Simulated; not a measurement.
Start from Mg$_{2}$Ge in the anti-fluorite structure (space group Fm-3m, No. 225; a = 6.421 Å).

Modification: cell and atoms relaxed at a pressure of 0.3 GPa.

Levels (PAW): PBE (420 eV, scalar-relativistic without spin-orbit coupling); HSE06 (420 eV, without spin-orbit coupling); PBE+SOC (420 eV, spin-orbit coupling included).

At the geometry relaxed with PBE, these levels gave the following band gaps, in shuffled order: (a) 0.10 eV, (b) 0.16 eV, (c) 0.53 eV.

Task: Match each gap to its level.

Result: (a) PBE+SOC; (b) PBE; (c) HSE06.

Single points use the geometry relaxed with PBE. HSE06 gaps are upper bounds (no full band path). The spin-orbit shifts are approximate. Load acts through the strain it causes; cell and atoms are relaxed under it. Stability against distortions was not tested. The zero or small gap of Mg2Ge can change with the level of theory.
